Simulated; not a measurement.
The reference is FeAs2 (space group Pnnm, No. 58; a = 5.244 Å, b = 5.906 Å, c = 2.841 Å; non-magnetic).

Structures relaxed with PBEsol/PAW, without spin-orbit coupling.

Base:

Simulated powder pattern, Cu Kα1, λ = 1.54056 Å (kinematic, ideal powder, no thermal factors, no anomalous dispersion; the 10 strongest lines at most, above 2 %, up to 2θ = 90°):

```
2θ (°)  I/Imax (%)    hkl
------  ----------  -----
34.84          100  (120)
35.92           77  (101)
37.50           37  (210)
39.12           89  (111)
49.41           26  (130)
49.74           55  (211)
54.72           34  (310)
56.85           47  (031)
57.03           35  (221)
76.55           20  (122)
```

One thing is altered: a fraction x = 0.25 of the As sites is given to Se, ordered in a cell of 12 atoms (starting symmetry P2_1/m) and fully relaxed.

Starting cell:

```xyz
12
Lattice="-5.2795 0.0000 0.0000 0.0000 0.0000 -5.7206 0.0000 -5.9466 0.0000" Properties=species:S:1:pos:R:3 pbc="T T T"
Fe     0.0000     0.0000     0.0000
Fe     0.0000     0.0000    -2.8603
Fe    -2.6398    -2.9733    -4.2904
Fe    -2.6398    -2.9733    -1.4301
As    -4.3330    -3.8035     0.0000
As    -4.3330    -3.8035    -2.8603
As    -0.9465    -2.1431     0.0000
As    -0.9465    -2.1431    -2.8603
As    -1.6932    -5.1164    -4.2904
Se    -1.6932    -5.1164    -1.4301
Se    -3.5863    -0.8302    -4.2904
As    -3.5863    -0.8302    -1.4301
```

### Question
How do the reflections move or split?

### Answer

Simulated powder pattern, Cu Kα1, λ = 1.54056 Å (kinematic, ideal powder, no thermal factors, no anomalous dispersion; the 10 strongest lines at most, above 2 %, up to 2θ = 90°):

| 2θ (°) | d (Å) | I/Imax (%) | hkl |
|---|---|---|---|
| 34.64 | 2.587 | 100 | (120) |
| 35.01 | 2.561 | 68 | (1 0 -2) |
| 35.33 | 2.539 | 65 | (102) |
| 37.90 | 2.372 | 69 | (1 2 -1) |
| 38.05 | 2.363 | 84 | (121) |
| 49.07 | 1.855 | 41 | (2 2 -1) |
| 49.31 | 1.847 | 42 | (221) |
| 56.08 | 1.639 | 63 | (023) |
| 56.83 | 1.619 | 21 | (222) |
| 61.93 | 1.497 | 29 | (040) |

The indices refer to each structure's own conventional cell; one index is shown for lines that coincide. The new b axis is the base's c axis doubled, and the new c axis is the base's b axis. So the base's (120) splits into (102) and (1 0 -2), its (111) splits into (121) and (1 2 -1), and its (101) moves to the line now called (120). The space group is now P2_1/m (No. 11).

Other magnetic orders, which the real material may have, were not ruled out. Each cell is one ordered arrangement of few atoms, which overstates ordering effects compared with a random alloy. Stability against distortions was not tested. Starting moments died away, wholly or in part, for the base; another magnetic solution may exist. Spin-polarised in the final run: Fe2As3Se, with ferromagnetic order; the base is not.
